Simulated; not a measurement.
Levels about the gap of amorphous Si₂₄O₄₈Cu₃ (75 atoms in a cell of 1121 Å³, 2.42 g/cm³; zone centre alone, so wide bands show as single levels with stretches between that a denser mesh fills), at the geometry that PBE relaxed, where it gives 0.8 GPa on a denser mesh. The participation number counts the atoms over which a state spreads; weights are charges in smoothed Voronoi cells. The levels come from a single point, so bond lengths are those of that geometry. Method of the levels: PBE, scalar-relativistic without spin-orbit coupling. Sampling: the zone centre alone; Fermi-Dirac width 0.02 eV; collinear spin, started from a total moment of 1 μB (at the end a net moment of 1.0 μB). In the spin-polarised cell the level spacing at the Fermi energy can part levels of unlike spin. At PBE the levels at both edges of the gap are localised, with Cu as the element of largest weight, and the first spread-out empty level lies 2.6 eV above the highest filled one at the zone centre.

The cell was made by melting and quenching with the CHGNet potential and then relaxed with DFT. O atoms were pushed apart under 1.9 Å during the dynamics, to hinder bonds among them. The hot cell started wider than the set density and was brought back towards it in steps. It is the lowest in DFT energy of 2 quenches. It is a model cell: composition and starting density were chosen by hand, and all elements were melted together. No dispersion term was used. Its density started from a set value of 2.42 and ended at 2.42 g/cm³. Cooling (nominally 480 K/ps over its main leg) ran many orders faster than in experiment, which tends to leave more defects and strain. A cell of this size samples the disorder only roughly. The volume was held where the preparation left it, at a PBE pressure of 0.8 GPa. Stress components on the final sampling reach 2.1 GPa.

| E - E(highest filled), eV | filling | spin | participation number | largest on | weight Cu | weight Si | weight O |
|---|---|---|---|---|---|---|---|
| -0.67 | filled | dn | 1.9 | Cu, 2 neighbours | 0.72 | 0.03 | 0.25 |
| -0.61 | filled | dn | 2.9 | Cu, 2 neighbours | 0.75 | 0.05 | 0.19 |
| -0.59 | filled | up | 3.4 | Cu, 3 neighbours | 0.63 | 0.16 | 0.21 |
| -0.58 | filled | dn | 4.9 | Cu, 3 neighbours | 0.67 | 0.13 | 0.20 |
| -0.02 | filled | up | 8.2 | Cu, 2 neighbours | 0.54 | 0.16 | 0.30 |
| 0.00 | filled | dn | 3.5 | Cu, 4 neighbours | 0.74 | 0.07 | 0.19 |
| 0.00 | filled | up | 7.1 | Cu, 4 neighbours | 0.60 | 0.13 | 0.27 |
| 0.67 | empty | dn | 4.8 | Cu, 2 neighbours | 0.40 | 0.23 | 0.38 |
| 2.63 | empty | up | 26.0 | Cu, 4 neighbours | 0.19 | 0.28 | 0.53 |
| 2.66 | empty | dn | 25.3 | Cu, 4 neighbours | 0.19 | 0.28 | 0.52 |
| 2.95 | empty | up | 3.8 | Si, 2 neighbours | 0.04 | 0.55 | 0.40 |
| 2.96 | empty | dn | 3.9 | Si, 2 neighbours | 0.04 | 0.55 | 0.41 |
| 3.45 | empty | up | 20.1 | Cu, 4 neighbours | 0.31 | 0.19 | 0.50 |
| 3.48 | empty | dn | 18.7 | Cu, 4 neighbours | 0.30 | 0.19 | 0.51 |

Most localised among these is the filled level at -0.67 eV, on a Cu atom, which has 2 neighbours (O 1.89 Å, Si 2.41 Å).
